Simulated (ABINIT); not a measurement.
A self-consistent single point of KNbO₃ (P4mm, 5 atoms in the cell) with ABINIT.

Method of the run: PBE+U, PAW (JTH v2.0 PBE PAW) (plane waves; ABINIT 10.0.3).

```yaml
crystal:
  lattice:
    - [4.06273, 0.00000, 0.00000]
    - [0.00000, 4.06273, 0.00000]
    - [0.00000, 0.00000, 4.16126]
  atoms:
    - { symbol: K, position: [0.50000, 0.50000, 0.49995] }
    - { symbol: Nb, position: [0.00000, 0.00000, 0.01492] }
    - { symbol: O, position: [0.50000, 0.00000, 0.97414] }
    - { symbol: O, position: [0.00000, 0.50000, 0.97414] }
    - { symbol: O, position: [0.00000, 0.00000, 0.47165] }
```

Reference input (self-consistent single point, DFT, PBE, plane waves, PAW (JTH v2.0 PBE PAW)): pseudos = [K.GGA_PBE-JTH.xml, Nb.GGA_PBE-JTH.xml, O.GGA_PBE-JTH.xml]; ecut = 48 Ry; pawecutdg = 96 Ry; pawxcdev = 0; occopt = 1; ngkpt = 7 7 7; nshiftk = 1; shiftk = 0 0 0; potentials = JTH v2.0 PBE PAW; nband = 24; kptopt = 1; nstep = 80. This run's input differs from it in these lines:

```diff
@@ -22,2 +22,6 @@
 pawxcdev 0
+usepawu 1
+lpawu -1 2 -1
+upawu 0 1 0 eV
+jpawu 0 0 0 eV
 occopt 1
```

Log, with long lists cut:

```
--- !BeginCycle
solver: {iscf: 17, nstep: 80, nline: 4, wfoptalg: 10, }
tolerances: {tolvrs: 1.00E-10, }
...

     iter   Etot(hartree)      deltaE(h)  residm     nres2
 ETOT  1  -134.74694898197    -1.347E+02 3.979E-01 1.138E+02
 ETOT  2  -134.92701495598    -1.801E-01 6.203E-02 1.614E+02
 ETOT  3  -134.70749517050     2.195E-01 2.160E-02 3.683E+00
 ETOT  4  -134.70561373277     1.881E-03 6.519E-03 1.671E+00
 ETOT  5  -134.70617398040    -5.602E-04 2.722E-03 5.860E-01
   [... 6 lines left out ...]
 ETOT 12  -134.70480103146    -5.517E-10 5.331E-05 2.992E-08
 ETOT 13  -134.70480103151    -5.087E-11 5.205E-05 3.523E-09
 ETOT 14  -134.70480103151    -1.876E-12 1.691E-05 6.274E-10
 ETOT 15  -134.70480103151     3.695E-13 2.207E-05 7.524E-11
 At SCF step   15       nres2   =  7.52E-11 < tolvrs=  1.00E-10 =>converged.

 Cartesian components of stress tensor (hartree/bohr^3)
  sigma(1 1)=  2.12348084E-04  sigma(3 2)=  0.00000000E+00
  sigma(2 2)=  2.12348084E-04  sigma(3 1)=  0.00000000E+00
  sigma(3 3)=  1.96107801E-04  sigma(2 1)=  0.00000000E+00

 ----iterations are completed or convergence reached----

 reduced coordinates (array xred) for    5 atoms
       0.500000000000      0.500000000000      0.499950000000
       0.000000000000      0.000000000000      0.014920000000
       0.500000000000      0.000000000000      0.974140000000
       0.000000000000      0.500000000000      0.974140000000
       0.000000000000      0.000000000000      0.471650000000
 cartesian forces (eV/Angstrom) at end:
    1     -0.00000000000000    -0.00000000000000     0.00939391032857
   [... lines left out ...]
 Fermi (or HOMO) energy (hartree) =   0.18320   Average Vxc (hartree)=  -0.38070
 Fermi (or HOMO) energy (eV) =   4.98515   Average Vxc (eV)= -10.35933
   [... lines left out ...]
local_psp           : -1.15202205899681E+02
total_energy        : -1.34704803333642E+02
total_energy_eV     : -3.66550411129755E+03
...

-Cartesian components of stress tensor (GPa)         [Pressure= -6.0882E+00 GPa]
- sigma(1 1)=  6.24749528E+00  sigma(3 2)=  0.00000000E+00
- sigma(2 2)=  6.24749528E+00  sigma(3 1)=  0.00000000E+00
- sigma(3 3)=  5.76968973E+00  sigma(2 1)=  0.00000000E+00

 Calculation completed.
```

The run converged in 15 iterations. Against the reference run the pressure goes from -6.48 to -6.09 GPa, the largest force goes from 0.842 to 0.692 eV/Å and the gap on the mesh goes from 1.555 to 1.653 eV.

The starting cell comes from a database of computed structures (which also holds hypothetical and non-ambient phases and stackings), without a prior relaxation at this level. Its lattice was rescaled by a random factor within 2.5 % of one. Spin polarisation is off. The U value (1 eV on the Nb d shell, which is formally empty in Nb⁵⁺) is a test value. With a pressure of about -6 GPa the cell is away from its equilibrium volume at this level.

Cost on one core of a shared machine: roughly 3 min.
